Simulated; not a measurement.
Start from BaTe in the rock salt structure (space group Fm-3m, No. 225; a = 7.065 Å).

(Cell as relaxed with PBE.)

Levels (PAW): PBE (420 eV, no SOC); PBEsol (420 eV, no spin-orbit coupling).

Each level relaxes its own structure.

```tsv
base	PBE	PBEsol
volume per atom	44.08 Å³	41.81 Å³
lattice parameter a	706.5 pm	694.1 pm
band gap	1.66 eV	1.46 eV
```

Perturbation: a negative pressure, −1 GPa.

| quantity | PBE | PBEsol |
|---|---|---|
| lattice parameter a | 715.4 pm | 701.9 pm |
| band gap | 1.72 eV | 1.53 eV |
| electron mass | 1.3 mₑ along k, 0.29 mₑ across (at X) | 1.3 mₑ along k, 0.27 mₑ across (at X) |
| hole mass (degenerate bands, along [100]) | 0.17, 1.4, 1.4 mₑ (at Γ) | 0.15, 1.3, 1.3 mₑ (at Γ) |

PBE's lattice parameter a lies 13.44 pm above PBEsol's (1.9 %); PBE's band gap lies 0.19 eV above PBEsol's. Neither level is exact; PBEsol is the comparison here, not a measurement.

With Te present, leaving out spin-orbit coupling can change the band edges. Load acts through the strain it causes; cell and atoms are relaxed under it. Masses are band curvatures over ±0.01 Å⁻¹ around the edge. Along k means along the line from Γ to the band edge. Whether these cells are dynamically stable was not tested.
